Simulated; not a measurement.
## Pressure series in CdI2

Start from CdI2 in the CdI2 type structure (space group P-3m1, No. 164; layered, stacked along the Cartesian z axis).

```xyz
3
Lattice="4.2465 0.0000 0.0000 -2.1233 3.6776 0.0000 0.0000 0.0000 6.8962" Properties=species:S:1:pos:R:3 pbc="T T T"
Cd     0.0000     0.0000     0.0000
I      0.0000     2.4517     1.7198
I      2.1233     1.2259     5.1764
```

Cell and atoms are relaxed at each pressure.

Calculations: r2SCAN+rVV10 (plane waves to 500 eV, PAW, no spin-orbit coupling).

```tsv
pressure (GPa)	volume per atom (Å³/atom)
0	35.899
0.3	35.321
0.7	34.679
1.5	33.645
3	?
5	30.747
7.5	29.376
10	28.287
```

Task: Fit the third-order Birch–Murnaghan form P(V) = (3B₀/2)[(V₀/V)^(7/3) − (V₀/V)^(5/3)]·[1 + (3/4)(B₀′ − 4)((V₀/V)^(2/3) − 1)] (squares taken in P) to the rows shown and predict the withheld row.

Result: Least squares on the printed values gives V₀ = 35.834 Å³/atom, B₀ = 19.8 GPa, B₀′ = 6.6; this predicts 32.201 Å³/atom, and the run gives 32.183 Å³/atom, 0.018 lower.

Load acts through the strain it causes; cell and atoms are relaxed under it. Whether these cells are dynamically stable was not tested. No other phases were tried under pressure.

The program is a quantum-chemistry and plane-wave code.
